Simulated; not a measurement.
For ZnS (P3m1, No. 156, 40 atoms in the cell; start mp-556732; a measured phase of this formula has another space group), PBE (PAW) gives:

```
Item                                   Value
------------------------------  ------------
equilibrium lattice constant a       3.848 Å
c axis length                       62.895 Å
cohesive energy                 2.91 eV/atom
```

**Question.** What does r²SCAN (plane waves, PAW) give for the same quantities?

**Answer.** 
- lattice constant a: 3.810 Å (decreases by 1.0 %)
- lattice parameter c: 62.273 Å (falls by 1.0 %)
- cohesive energy: 3.19 eV/atom (goes up by 0.28 eV/atom)

Changes are worked out from the printed values.

Unless a cell is named, each level is at its own relaxed cell.

Caveats: the relaxation could not lower the start's symmetry, so the cell can be a saddle point above a distorted one (PBE, r²SCAN). The program's density-functional and Hartree–Fock values are scalar-relativistic unless marked +SOC, with PAW data made under PBE.

A start named mp-… is a Materials Project structure, which need not be a measured phase.
